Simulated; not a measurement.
Base system: BP in the zinc blende structure (space group F-43m, No. 216; a = 4.5483 Å).

The other end (x = 1) is BAs in the zinc blende structure (space group F-43m, No. 216): 13.90 Å³/atom, gap 1.21 eV.

Level of theory: Kohn–Sham DFT with the PBE functional, run with PAW and 420 eV plane waves, no SOC, earlier PAW set.

Base values:

The band gap comes out as 1.25 eV.

The change: a fraction x = 0.75 of the P sites is given to As, ordered in a cell of 8 atoms (starting symmetry Pmm2) and fully relaxed.

Tabulated Pauling electronegativity and covalent radius: P 2.19, 1.07 Å; As 2.18, 1.19 Å.

Starting cell:

```yaml
crystal:
  lattice:
    - [0.00000, -2.37336, -2.37336]
    - [-4.74671, 0.00000, 0.00000]
    - [0.00000, 4.74671, -4.74671]
  atoms:
    - { symbol: P, position: [0.50000, 0.25000, 0.00000] }
    - { symbol: As, position: [0.00000, 0.75000, 0.75000] }
    - { symbol: As, position: [0.50000, 0.25000, 0.50000] }
    - { symbol: As, position: [0.00000, 0.75000, 0.25000] }
    - { symbol: B, position: [0.00000, 0.00000, 0.00000] }
    - { symbol: B, position: [0.50000, 0.50000, 0.75000] }
    - { symbol: B, position: [0.00000, 0.00000, 0.50000] }
    - { symbol: B, position: [0.50000, 0.50000, 0.25000] }
```

Task: Estimate the effect on the deviation of the volume from the linear.

Result: The deviation of the volume from the linear (Vegard-type) interpolation amounts to -0.2 %.

Task: What happens to the mean first-shell distances?

Result: The mean first-shell distances is P–B 1.992 Å (end compound 1.969 Å), As–B 2.075 Å (end compound 2.082 Å).

Task: What happens to the band gap?

Result: The band gap decreases by 0.11 eV, from 1.25 eV to 1.14 eV.

Task: Predict the new gap character.

Result: The gap character (in this cell's own zone, which can be folded) is indirect, Γ → Γ–Z (40 % along).

Task: What does the calculation give for the hole mass after the change?

Result: The hole mass is 0.13 mₑ along a, 2.3 mₑ along b, 0.24 mₑ along c (at Γ).

These are small ordered cells, not random alloys; other orderings at the same x differ. Effective masses come from finite differences of ±0.01 Å⁻¹. Stability against distortions was not tested. Labels are those of the standard path for the cell's own space group.
